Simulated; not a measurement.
Some atoms of an NVE trajectory of composition Si15Sb, cell Si60Sb4, first heated far above this temperature, then brought to it, which is above silicon's melting point, so not supercooled [in the run: it was liquid; mean temperature 2016 K (target 2090 K); density 2.74 g/cm³]; time step 2.0 fs, velocity Verlet. Level of theory: PBE (plane waves, PAW). On the run's last frame a denser k-mesh moved the forces by 0.090 eV/Å rms, the static pressure by 0.08 GPa and the free energy by 7 meV/atom, which is about how far such values are converged.

| atom | mass (u) | x y z (Å) | v (Å/fs) | F (eV/Å) |
|---|---|---|---|---|
| Si1 | 28.085 | 18.47322 5.79239 5.72951 | -0.002194 -0.006535 0.008566 | -0.1056 -0.5018 -1.3016 |
| Si3 | 28.085 | 12.53400 0.55061 10.87883 | 0.003501 0.002957 0.004757 | 0.0334 -0.0454 0.6690 |
| Si14 | 28.085 | -3.23748 8.63804 2.66209 | 0.018078 0.013247 -0.001045 | -0.3012 0.0717 0.1421 |
| Si21 | 28.085 | 20.75546 7.21143 -2.04856 | 0.003011 -0.008973 0.005493 | -0.2518 0.5711 1.3461 |
| Si28 | 28.085 | -8.65361 6.74921 11.67560 | -0.004967 0.001793 -0.011752 | -1.1725 1.2294 0.2563 |
| Si38 | 28.085 | 3.27675 6.18870 -7.14107 | -0.002358 -0.014240 0.011629 | -1.8909 -0.4284 -1.0456 |

Task: Give their positions one step later.

Result: x' = x + vΔt + FΔt²/(2m), with 1 eV/(Å·u) = 0.0096485 Å/fs².
| atom | x' y' z' (Å) |
|---|---|
| Si1 | 18.46876 5.77897 5.74575 |
| Si3 | 12.54102 0.55650 10.88880 |
| Si14 | -3.20153 8.66458 2.66010 |
| Si21 | 20.76131 7.19388 -2.03665 |
| Si28 | -8.66435 6.75364 11.65227 |
| Si38 | 3.27074 6.15992 -7.11853 |
